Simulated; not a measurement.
## A computed series for CaS: response to strain

Take CaS in the rock salt structure (space group Fm-3m, No. 225; a = 5.712 Å) as the base. Axes: x, y, z lie along the cube axes.

Strains are applied to the cell and any free atomic positions relax.

The values are results of plane-wave PAW DFT at the PBE level (unnamed code 420 eV), no spin-orbit coupling, not measurements.

Notes on the quantities. energy relative to the base: free energy F.

```tsv
uniaxial strain ε_zz (%)	energy relative to the base (meV/atom)
0	0.0
0.5	?
1	0.9
1.5	1.9
2	3.3
2.5	5.1
3	7.1
```

Q: Fit ΔE = Aε² + Bε³ (ε in %) to the rows shown and predict the withheld row.

A: Least squares on the printed values gives A = 0.914 and B = -0.041 meV/atom (largest residual 0.0 meV/atom); this predicts 0.2 meV/atom, and the run gives 0.2 meV/atom, in agreement.

Whether these cells are dynamically stable was not tested.
